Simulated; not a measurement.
**Competing hops of Ti-vacancy pair in fcc Cu, neutral cell**

Defect: Ti-vacancy pair (Ti on one host Cu site, one Cu site vacant) in fcc Cu, neutral cell. All values below come from PBE, PAW (plane waves to 420 eV).

32-site cell at the relaxed PBE lattice, a 3×3×3 k-point mesh shifted by half a step, smearing 0.10 eV, spin-restricted, no finite-size correction. Energies are static. Forms of the defect that were not tried may lie lower.

Barriers: single points on a 5×5×5 k-point mesh shifted by half a step at the bands' geometries.

```csv
Route,Start site over the lowest site run (eV),Hop (Å),Forward barrier (eV),Backward barrier (eV),Neighbours at the start,Neighbours at the saddle,Saddle order,"Forward, on the band's own sampling (eV)"
the Ti atom itself jumps into the vacancy (Ti-vacancy distance between ideal sites 2.57 Å throughout),0.08,2.21,0.51,0.51,"4 Cu at 2.55, 2 Cu at 2.59, 4 Cu at 2.66, Cu at 2.72 Å","4 Cu at 2.44, 4 Cu at 2.81 Å","not checked, on a symmetry element",0.48
one Cu atom jumps into the vacancy from a nearby Cu site (Ti-vacancy distance between ideal sites 2.57 → 4.45 Å),0.08,2.48,0.64,0.72,"4 Cu at 2.53, Cu at 2.55, Cu at 2.56, 4 Cu at 2.58, Cu at 2.59 Å","Cu at 2.36, 2 Cu at 2.37, Cu at 2.38, Cu at 2.72, Cu at 2.79, Cu at 2.85, Cu at 2.86 Å",not checked,0.64
one Cu atom jumps into the vacancy from a nearby Cu site (Ti-vacancy distance between ideal sites 2.57 → 3.63 Å),0.08,2.47,0.70,0.62,"2 Cu at 2.53, 3 Cu at 2.55, 5 Cu at 2.59, Cu at 2.63 Å","2 Cu at 2.36, 2 Cu at 2.38, Cu at 2.75, 2 Cu at 2.82; Ti at 2.72 Å","not checked, on a symmetry element",0.68
one Cu atom jumps into the vacancy from a nearby Cu site (Ti-vacancy distance between ideal sites 2.57 → 5.13 Å),0.08,2.46,0.72,0.79,"4 Cu at 2.53, 2 Cu at 2.55, 4 Cu at 2.57, Cu at 2.62 Å","4 Cu at 2.36, 4 Cu at 2.77 Å","not checked, on a symmetry element",0.73
```

Paths come from CI-NEB runs. Of the routes that converged and passed our checks, the lowest saddle point lies 0.59 eV above the lowest of the sites run (the Ti atom itself jumps into the vacancy (Ti-vacancy distance between ideal sites 2.57 Å throughout)); other sites, such as split forms, and other routes may lie lower. A band can be held on a symmetry element, so unchecked saddle points there may be too high.

The whole set of runs took very roughly 8 core-hours.
